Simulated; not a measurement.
Related cells compared by their number of O neighbours of La.

Cell A: La2O3 (P-3m1), 20 atoms in the cell, a perfect crystal on lattice vectors that match the other cells', k-point mesh 3×3×4 on the run's own vectors.

Cell B: a slab of La2O3 (P-3m1) cut along (0001), 43 atoms, hexagonal cell of 7.85 Å (53.3 Å²), symmetry Cm, 13.3 Å thick under 16 Å of vacuum, in-plane vectors held at the crystal's; planes from bottom to top: O4 | La4 | O4 | La4 | O4 × 2 | La4 | O4 | La4O4 | H | O | H, its two faces unlike (dipole correction applied); added, foreign or displaced atoms, above the top plane: H2O hydrogen-bonded to a surface O, its own O at 3.20 Å from 2 La, much longer than the La–O bonds of the oxide; spin state with PBE: run without spin, k-point mesh 3×3×1.
```xyz
43
Lattice="7.8453 0.0000 0.0000 -3.9226 6.7942 0.0000 0.0000 0.0000 29.5135" Properties=species:S:1:pos:R:3 pbc="T T T"
La     1.9447     0.8998     8.6771
La     0.0000     2.0010    11.7429
O      1.9563     0.8886    12.4163
O      0.0000     2.0142     7.9789
O      0.0000    -0.1610    10.2213
La     1.9898     0.8397    14.8382
La     0.0000     2.0404    17.6890
O      1.9303     0.9270    18.2685
O      0.0000     1.9976    14.3073
O      0.0000    -0.4319    16.3220
La     0.0000     4.2378     8.6912
La    -1.9513     5.4285    11.6895
O      0.0000     4.2682    12.3617
O     -1.9694     5.3951     8.1227
O     -1.9140     3.0758    10.1817
La     0.0000     4.3234    14.8088
La    -2.0018     5.4006    17.8738
O      0.0000     4.1897    18.5172
O     -1.9590     5.4210    14.0907
O     -2.0402     3.3030    16.3510
La     5.9006     0.8998     8.6771
La     3.9226     1.9881    11.7162
O      5.8890     0.8886    12.4163
O      3.9226     2.0236     8.0574
O      3.9226    -0.2139    10.2669
La     5.8555     0.8397    14.8382
La     3.9226     2.0731    17.8713
O      5.9149     0.9270    18.2685
O      3.9226     1.9936    14.1754
O      3.9226    -0.3437    16.2448
La     3.9226     4.2569     8.7144
La     1.9513     5.4285    11.6895
O      3.9226     4.2722    12.2866
O      1.9694     5.3951     8.1227
O      1.9140     3.0758    10.1817
La     3.9226     4.2893    14.8020
La     2.0018     5.4006    17.8738
O      3.9226     4.2838    18.6240
O      1.9590     5.4210    14.0907
O      2.0402     3.3030    16.3510
O      0.0000     5.9689    20.3092
H      0.0000     5.0756    19.8135
H      0.0000     5.7844    21.2596
```

Plane-wave PAW calculations with the program, its default PAW set. Each column's cells are at rest at that level; cells on a host keep its relaxed lattice. No structure search was made; lower ones may exist. Larger cells are relaxed from a start prepared with the learned potential CHGNet, on a coarser mesh till forces fall under 0.03 eV/Å, which some starts already meet. The meshes named are those of the closing points. Atoms count as bonded under 1.18 times the sum of their covalent radii (1.35 for H and a metal); two metal atoms count in their first shell alone, and not where both have two or more other neighbours. Mixed cases give the mean and the count of atoms with each number.

Values:

| cell | PBE+D3(BJ) |
|---|---|
| A | 7 |
| B | 6.62 (6 with 6, 10 with 7) |

With PBE+D3(BJ) the value of A exceeds that of B by 0.38. In B, 2 of the 10 La with 7 neighbours owe the seventh to the water's O at 3.20 Å, which falls just inside the cutoff for bonds; it is a loose contact rather than a true bond, and without it they have 6, like the other La at the surfaces.
